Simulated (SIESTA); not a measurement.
# Several settings converged on the (111) slab of NiSi2 (cut from a parent of space group no. 225; 6 atoms in the cell)

```
CELL_PARAMETERS angstrom
      3.81397     0.00000     0.00000
      1.90699     3.30300     0.00000
      0.00000     0.00000    18.67109
ATOMIC_POSITIONS crystal
  Ni 0.00000 0.00000 0.41661
  Ni 0.33333 0.33333 0.58339
  Si 0.66667 0.66667 0.37491
  Si 0.33333 0.33333 0.45830
  Si 0.00000 0.00000 0.54170
  Si 0.66667 0.66667 0.62509
```

Base method: SIESTA with GGA PBE, numerical atomic orbitals DZP, PseudoDojo PBE standard norm-conserving potentials (rewritten from UPF to PSML).

Base settings: XC.functional = GGA; XC.authors = PBE; potentials = PseudoDojo PBE standard; PAO.BasisSize = DZP; PAO.EnergyShift = 0.01 Ry; MeshCutoff = 300 Ry; kgrid.MonkhorstPack = 5 5 1; OccupationFunction = MP; OccupationMPOrder = 0; ElectronicTemperature = 100 meV.

Core times come from one kind of shared machine, to one figure, and small differences between them may be noise; runs under 30 s give none.

**The vacuum**

The mesh stays at the base's, so the ladder's end is converged at best in this setting alone.

Only quantities that move along the ladder and can be compared are tabulated; forces are left out, as grid noise moves with the cell.

```tsv
vacuum between outermost atoms (Å)	free energy less the last step's (meV/atom)
3.0	-63.79
4.0	6.55
5.0	7.31
6.0	1.78
7.0	-0.05
8.0	-0.02
10.0	-0.09
12.0	-0.12
14.0	-0.11
17.0	0.00
20.0	-0.07
25.0	-0.12
30.0	0.00
```

Smallest vacuum between outermost atoms (Å) that holds the free energy within 0.5 meV/atom of the last step, with all finer ones: 7.0; the step before is off by 1.8 meV/atom.

Two neighbours can agree and both be off: 4.0 and 5.0 differ by 0.76 meV/atom in the free energy, yet lie 6.55 and 7.31 meV/atom from the last step.

**The k-point mesh**

Only quantities that move along the ladder and can be compared are tabulated.

```tsv
kgrid.MonkhorstPack	free energy less the last step's (meV/atom)	largest difference of a force vector from the last step's (eV/Å)	core time / last (rough)
2 2 1	192.61	1.074	–
3 3 1	39.80	0.283	–
4 4 1	34.60	0.316	–
5 5 1	6.88	0.269	0.5
6 6 1	-0.80	0.150	–
7 7 1	-2.94	0.090	–
9 9 1	0.69	0.033	0.6
10 10 1	-0.28	0.063	0.5
12 12 1	0.33	0.096	0.7
14 14 1	-0.70	0.057	0.6
16 16 1	0.58	0.040	1
19 19 1	-0.23	0.035	1
22 22 1	-0.03	0.009	2
26 26 1	0.00	0.000	1
```

Coarsest kgrid.MonkhorstPack that holds the free energy within 0.5 meV/atom of the last step, with all finer ones: 19 19 1; the step before is off by 0.58 meV/atom.

**The cutoff of the real-space grid**

The mesh stays at the base's, so the ladder's end is converged at best in this setting alone.

Only quantities that move along the ladder and can be compared are tabulated.

| MeshCutoff | free energy less the last step's (meV/atom) | largest difference of a force vector from the last step's (eV/Å) | core time / last (rough) |
|---|---|---|---|
| 150 Ry (164 Ry used) | -6.19 | 0.034 | – |
| 180 Ry (203 Ry used) | -5.36 | 0.007 | – |
| 210 Ry (228 Ry used) | -4.71 | 0.019 | – |
| 255 Ry (257 Ry used) | -3.29 | 0.008 | 0.4 |
| 300 Ry (317 Ry used) | -1.61 | 0.013 | 0.4 |
| 360 Ry (370 Ry used) | -0.71 | 0.005 | 0.6 |
| 450 Ry (457 Ry used) | -0.15 | 0.007 | 1 |
| 600 Ry (633 Ry used) | 0.00 | 0.000 | 1 |

Coarsest MeshCutoff that holds the free energy within 1 meV/atom of the last step, with all finer ones: 360 Ry (370 Ry used); the step before is off by 1.6 meV/atom.

Coarsest MeshCutoff that holds the forces within 0.01 eV/Å: not settled: the last two steps still differ by 0.007 eV/Å, over half the tolerance, so the ladder does not show it.

Two neighbours can agree and both be off: 180 Ry and 210 Ry differ by 0.7 meV/atom in the free energy, yet lie 5.36 and 4.71 meV/atom from the last step.

On the base run: the starting cell has typed, rounded lattice constants, without a prior relaxation at this level. The slab is cut from that crystal, and its faces are unrelaxed. Its lattice was rescaled by up to half a per cent. Spin polarisation is off. Values carry the incompleteness of an atom-centred basis.
